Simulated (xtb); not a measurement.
xtb 6.7.1, GFN2-xTB: Ta(NH2)3(NMe2)2 (C[N](C)[Ta]([NH2])([NH2])([NH2])[N](C)C), 28 atoms. The geometry is a generated start, not checked to be a minimum at this level.

* **run flags**: --grad
* **method**: GFN2-xTB
* **--acc**: 1 (default)
* **--etemp (K)**: 300 (default)
* **basis functions**: 64
* **valence electrons**: 64

```xyz
28

Ta     0.1926     0.7316     0.2527
N      1.6503     0.4980     1.6303
H      2.2905     1.2044     1.9777
H      1.7261    -0.2955     2.2602
N     -1.5610     1.6920    -0.0989
H     -1.6706     2.6465    -0.4239
H     -2.4592     1.4139     0.2797
N      1.0446     2.5062    -0.1887
H      2.0455     2.6805    -0.2125
H      0.6056     3.4189    -0.2361
N      0.6286    -0.3313    -1.4156
C      1.6785    -1.3197    -1.4302
C      0.3463     0.1534    -2.7441
H      1.4342    -2.1441    -2.1147
H      2.6383    -0.8895    -1.7583
H      1.8026    -1.7288    -0.4271
H      1.2050     0.7020    -3.1632
H      0.1142    -0.6755    -3.4270
H     -0.5112     0.8241    -2.7052
N     -0.8506    -0.7133     1.1763
C     -1.6263    -1.7090     0.4808
C     -1.2249    -0.6913     2.5681
H     -1.5117    -2.7000     0.9434
H     -2.6987    -1.4593     0.5010
H     -1.3026    -1.7617    -0.5570
H     -2.2834    -0.4090     2.6945
H     -1.0927    -1.6789     3.0365
H     -0.6098     0.0353     3.1016
```

Charge 0 and multiplicity 1 are set for this test and not shown to be the ground state.

One run each on 1 thread. Values of broydamp tried: 0.02, 0.05, 0.1, 0.2, 0.4 (default), 0.6, 0.8, 1.

Task: Predict the course of the SCC iterations along this series.

Result: Fewest SCC iterations: 0.4 (default) with 13. The count rises to 25 at 0.02. All converge to one solution.

```tsv
broydamp	SCC iterations	end
0.02	25	same solution
0.05	21	same solution
0.1	18	same solution
0.2	16	same solution
0.4 (default)	13	same solution
0.6	15	same solution
0.8	17	same solution
1	17	same solution
```
